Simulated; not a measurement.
**Several settings converged on a (001) slab of ZrS (cut from a parent of space group no. 129; 8 atoms in the cell)**

```
CELL_PARAMETERS angstrom
      3.59850     0.00000     0.00000
      0.00000     3.59850     0.00000
      0.00000     0.00000    23.17470
ATOMIC_POSITIONS crystal
  Zr 0.00000 0.50000 0.45562
  Zr 0.50000 0.00000 0.30205
  S  0.00000 0.50000 0.33083
  S  0.50000 0.00000 0.42684
  Zr 0.00000 0.50000 0.69795
  Zr 0.50000 0.00000 0.54438
  S  0.00000 0.50000 0.57316
  S  0.50000 0.00000 0.66917
```

Base method: PBEsol, default PAW files made with PBE (plane waves).

Base settings: basis.ecutwfc = 420 eV; kpoints.mp_grid.grid = 8 8 1; hamiltonian.xc = pbesol; hamiltonian.pseudopotentials = {kind: paw} (the program's default PAW files); scf.occupations.method = fermi_dirac; scf.occupations.width = 0.1 eV.

The count of work is k-points × plane waves × bands × iterations; it is no time. 

**The vacuum**

The mesh stays at the base's, so the ladder's end is converged at best in this setting alone.

Only quantities that move along the ladder and can be compared are tabulated.

```csv
vacuum between outermost atoms (Å),free energy less the last step's (meV/atom),largest difference of a force vector from the last step's (eV/Å),count of work / last
3.0,-325.68,2.377,0.23
4.0,-161.00,1.620,0.30
5.0,-66.35,0.695,0.36
6.0,-25.10,0.210,0.44
7.0,-8.22,0.039,0.47
8.0,-2.46,0.006,0.49
10.0,-0.27,0.001,0.49
12.0,-0.03,0.000,0.54
14.0,-0.01,0.000,0.59
17.0,0.00,0.000,0.67
20.0,0.00,0.000,0.75
25.0,-0.01,0.000,0.87
30.0,0.00,0.000,1.0
```

Smallest vacuum between outermost atoms (Å) that holds the forces within 0.005 eV/Å of the last step, with all finer ones: 10.0; the step before is off by 0.006 eV/Å.

Smallest vacuum between outermost atoms (Å) that holds the free energy within 5 meV/atom of the last step, with all finer ones: 8.0; the step before is off by 8.2 meV/atom.

**The plane-wave cutoff**

The mesh stays at the base's, so the ladder's end is converged at best in this setting alone.

Only quantities that move along the ladder and can be compared are tabulated.

```tsv
basis.ecutwfc	free energy less the last step's (meV/atom)	largest difference of a force vector from the last step's (eV/Å)	count of work / last
210 eV	587.37	0.124	0.16
250 eV	128.57	0.051	0.19
295 eV	21.68	0.008	0.21
355 eV	2.30	0.003	0.31
420 eV	0.42	0.000	0.35
505 eV	0.15	0.000	0.47
630 eV	0.04	0.000	0.66
840 eV	0.00	0.000	1.0
```

Coarsest basis.ecutwfc that holds the forces within 0.02 eV/Å of the last step, with all finer ones: 295 eV, at 0.21 of the last step's count of work; the step before is off by 0.051 eV/Å.

Coarsest basis.ecutwfc that holds the free energy within 5 meV/atom of the last step, with all finer ones: 355 eV, at 0.31 of the last step's count of work; the step before is off by 22 meV/atom.

On the base run: the starting cell comes from a database of computed structures (which also holds hypothetical and non-ambient phases and stackings), without a prior relaxation at this level. The slab is cut from that crystal, and its faces are unrelaxed. Its lattice was rescaled by up to half a per cent. Spin polarisation is off, though cut faces can carry moments; the slab shows no gap. In the base run, forces exceed 1 eV/Å.

Left out of this page: 1 run of the series outside the window shown, repeating another row's setting, or not comparable.

Keys are those of the program.
